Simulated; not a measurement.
A structure of fluorite-type NiSi2 (0 0 1) on ceria (0 0 1) (film strained to the substrate, started from cuts of the bulks and a machine-learned relaxation; slabs Ce5O12 and Ni4Si8, which can lie off the formulas) off equilibrium:

```yaml
crystal:
  lattice:
    - [3.86398, 0.00000, 0.01804]
    - [0.00000, 3.86398, -0.03674]
    - [-0.51569, 0.06220, 25.77205]
  atoms:
    - { symbol: Ce, position: [0.08377, 0.98781, 0.17862] }
    - { symbol: Ce, position: [0.58854, 0.49059, 0.07254] }
    - { symbol: Ce, position: [0.10466, 0.99908, 0.38963] }
    - { symbol: Ce, position: [0.58972, 0.49033, 0.28424] }
    - { symbol: Ce, position: [0.62374, 0.51291, 0.49422] }
    - { symbol: O, position: [0.58274, 0.98918, 0.12832] }
    - { symbol: O, position: [0.08801, 0.48883, 0.11707] }
    - { symbol: O, position: [0.14883, 0.49386, 0.99850] }
    - { symbol: O, position: [0.64366, 0.99328, 0.02399] }
    - { symbol: O, position: [0.59606, 0.99206, 0.33846] }
    - { symbol: O, position: [0.09538, 0.49250, 0.33595] }
    - { symbol: O, position: [0.08309, 0.48858, 0.22746] }
    - { symbol: O, position: [0.58415, 0.98817, 0.23301] }
    - { symbol: O, position: [0.63807, 0.02756, 0.54877] }
    - { symbol: O, position: [0.13453, 0.50417, 0.54991] }
    - { symbol: O, position: [0.11414, 0.50549, 0.44328] }
    - { symbol: O, position: [0.61291, 0.00684, 0.44400] }
    - { symbol: Ni, position: [0.26580, 0.98128, 0.77348] }
    - { symbol: Ni, position: [0.73294, 0.41454, 0.67241] }
    - { symbol: Ni, position: [0.12313, 0.99364, 0.98104] }
    - { symbol: Ni, position: [0.77301, 0.49769, 0.87344] }
    - { symbol: Si, position: [0.75245, 0.93689, 0.72115] }
    - { symbol: Si, position: [0.24745, 0.47302, 0.72346] }
    - { symbol: Si, position: [0.15148, 0.60579, 0.61138] }
    - { symbol: Si, position: [0.65084, 0.98335, 0.61152] }
    - { symbol: Si, position: [0.63741, 0.99796, 0.92416] }
    - { symbol: Si, position: [0.22756, 0.49690, 0.93217] }
    - { symbol: Si, position: [0.25068, 0.48309, 0.82280] }
    - { symbol: Si, position: [0.75533, 0.99456, 0.82536] }
```

The numbers are results of PBE (plane waves to 420 eV, PAW), not measurements. Spin–orbit coupling is left out; the runs are not spin-polarised; cerium has no Hubbard term. Its k-point mesh 8×8×1, Fermi–Dirac width 0.05 eV.

Q: What forces act on the atoms (eV/Å, in the order given), and what is the pressure?

A: 
| atom | Fx | Fy | Fz |
|---|---|---|---|
| Ce1 | 0.061 | 0.011 | -0.202 |
| Ce2 | 0.088 | 0.013 | -0.048 |
| Ce3 | 0.004 | 0.017 | -0.007 |
| Ce4 | 0.020 | 0.013 | -0.063 |
| Ce5 | -0.010 | -0.068 | -0.141 |
| O6 | 0.002 | 0.002 | -0.008 |
| O7 | -0.009 | 0.010 | 0.058 |
| O8 | 0.137 | 0.002 | 0.008 |
| O9 | -0.038 | -0.034 | -0.119 |
| O10 | 0.017 | 0.026 | -0.050 |
| O11 | 0.017 | 0.017 | -0.030 |
| O12 | 0.027 | 0.006 | 0.081 |
| O13 | 0.016 | 0.012 | 0.041 |
| O14 | 0.085 | -0.314 | -0.403 |
| O15 | 0.145 | -0.095 | -0.078 |
| O16 | 0.006 | 0.027 | -0.025 |
| O17 | 0.017 | 0.014 | -0.043 |
| Ni18 | -0.541 | -0.052 | 0.039 |
| Ni19 | -0.015 | 0.758 | -1.176 |
| Ni20 | -0.052 | 0.094 | -0.337 |
| Ni21 | -0.924 | -0.080 | 0.708 |
| Si22 | 0.009 | -0.085 | -0.017 |
| Si23 | -0.219 | -0.108 | -0.782 |
| Si24 | 0.349 | -0.146 | 0.760 |
| Si25 | -0.258 | 0.107 | 1.046 |
| Si26 | 0.900 | 0.015 | 0.675 |
| Si27 | -0.306 | -0.118 | -0.107 |
| Si28 | 0.276 | 0.075 | 0.481 |
| Si29 | 0.198 | -0.118 | -0.262 |

Pressure: 2.57 GPa.
